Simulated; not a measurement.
Response to strain in ScCuO2

Base system: ScCuO2 (space group P6_3/mmc, No. 194; a = 3.203 Å, c = 11.284 Å).

Strains are applied to the cell and any free atomic positions relax.

Method: plane-wave PAW DFT at the PBEsol level (unnamed code 420 eV), no spin-orbit coupling.

Notes on the quantities. pressure: mean of the normal stresses, compression positive.

```tsv
case	shortest interatomic distance	pressure	width of the top valence band
base	1.811 Å	0.00 GPa	0.60 eV
isotropic strain −3.00 %	1.756 Å	…	0.69 eV
isotropic strain −2.25 %	1.770 Å	12.40 GPa	0.67 eV
isotropic strain −1.50 %	1.783 Å	…	…
isotropic strain −0.75 %	1.797 Å	3.71 GPa	0.62 eV
```

Problem. What belongs in the blanks?

Solution. 
- isotropic strain −3.00 %, pressure: 17.44 GPa
- isotropic strain −1.50 %, pressure: 7.83 GPa
- isotropic strain −1.50 %, width of the top valence band: 0.64 eV

The levels and masses belong to the bands next to the band gap. No phonon test of stability was made. No Hubbard U is applied. All final runs are without spin polarisation.
